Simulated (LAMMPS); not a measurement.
One set-up with several potentials: 160 C and 160 Si atoms arriving one at a time, 3 ps apart with 0.2 eV each, on about 1000 Å² of the (111) face of SiC (zinc blende) held at 1000 K.

Potentials compared:
- SiC.gw: classical MD, pair style gw, file SiC.gw (LAMMPS)
- SiCGe.tersoff-Si(D)-C: classical MD, pair style tersoff, file SiCGe.tersoff (SiCGe.tersoff-Si(D)-C) (LAMMPS); Tersoff, Phys Rev B, 39, 5566 (1989)
- SiC_1994.tersoff: classical MD, pair style tersoff, file SiC_1994.tersoff (LAMMPS); Tersoff, Phys Rev B, 49, 16349 (1994)
- SiC_Erhart-Albe.tersoff: classical MD, pair style tersoff, file SiC_Erhart-Albe.tersoff (LAMMPS); Erhart and Albe, Phys Rev B, 71, 035211 (2005)

| potential | height | film | roughness | mean coordination inside the film |
|---|---|---|---|---|
| SiC.gw | 4.6 Å | - | 1.5 Å | - |
| SiCGe.tersoff-Si(D)-C | 5.5 Å | disordered | 1.7 Å | 3.12 |
| SiC_1994.tersoff | 4.8 Å | - | 1.4 Å | - |
| SiC_Erhart-Albe.tersoff | 5.0 Å | disordered | 1.5 Å | 3.00 |

Caution: growth rates of MD are many orders above those of real deposition.

Caution: the face is polar, and the species on top of the substrate isn't recorded.

Caution: the coordination counts neighbours within 2.3 Å only. That takes in Si–C bonds but misses Si–Si bonds of normal length, so it is too low wherever Si binds to Si. The films are only about 5 Å thick and have hardly any inside; a dash means that no value was obtained there.
